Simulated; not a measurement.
# Several settings converged on Ca (Cmce, 4 atoms in the cell)

```
Ca
1.0
    3.44565    -3.65114     0.00000
    3.44565     3.65114     0.00000
    0.00000     0.00000     6.97407
Ca
4
Direct
  0.16179   0.83821   0.19651
  0.83821   0.16179   0.80349
  0.33821   0.66179   0.69651
  0.66179   0.33821   0.30349
```

Calcium is fcc at ambient conditions. This Cmce cell is another structure, so the phonons and vacancy energies below aren't those of ordinary calcium.

Base method: LDA (PW92), default PAW files made with PBE (plane waves).

Base settings: basis.ecutwfc = 420 eV; kpoints.mp_grid.grid = 7 7 5; hamiltonian.xc = lda; hamiltonian.pseudopotentials = {kind: paw} (the program's default PAW files); scf.occupations.method = fermi_dirac; scf.occupations.width = 0.1 eV.

The count of work is k-points × plane waves × bands × iterations; it is no time. Core times come from one kind of shared machine, to one figure; runs under 30 s give none.

**Zone-centre phonons against the mesh**

In this ladder: phonons.method = dfpt.

Frequencies are those of the unrelaxed cell, without the LO-TO term of polar crystals. Negative values stand for imaginary frequencies: the cell as given isn't at an energy minimum at this level, and the finer meshes don't remove the unstable mode.

Only quantities that move along the ladder and can be compared are tabulated.

```csv
kpoints.mp_grid.grid,highest zone-centre frequency (cm⁻¹),lowest optical frequency (cm⁻¹),core time / last (rough)
2 2 2,176.2,-62.4,–
4 4 3,171.7,-55.9,–
6 6 5,171.8,-56.4,0.08
10 10 7,171.9,-56.1,0.5
12 12 9,171.9,-56.1,1
```

Coarsest kpoints.mp_grid.grid that holds the highest zone-centre frequency within 2 cm⁻¹ of the last step, with all finer ones: 4 4 3; the step before is off by 4.4 cm⁻¹.

Coarsest kpoints.mp_grid.grid that holds the lowest optical frequency within 2 cm⁻¹ of the last step, with all finer ones: 4 4 3; the step before is off by 6.4 cm⁻¹.

**The size of a vacancy's supercell**

On Ca (Cmce, 8 atoms in the cell), and larger cells.

Steps: 2 x 1 x 1 supercell, one Ca atom taken out, nothing relaxed; 2 x 2 x 1 supercell, one Ca atom taken out, nothing relaxed; and so on, with the mesh thinned in proportion.

Only quantities that move along the ladder and can be compared are tabulated.

```csv
atoms,unrelaxed vacancy energy (eV),count of work / last,core time / last (rough)
8,0.994,0.20,0.2
16,1.052,0.38,0.4
32,1.046,1.0,1
```

Smallest size that holds the unrelaxed vacancy energy within 0.02 eV of the last step, with all finer ones: 16, at 0.38 of the last step's count of work and about 0.4 of the last step's time; the step before is off by 0.052 eV.

On the base run: the starting cell comes from a database of computed structures (which also holds hypothetical and non-ambient phases and stackings), without a prior relaxation at this level. Its lattice was rescaled by up to half a per cent.

Keys are those of the program.
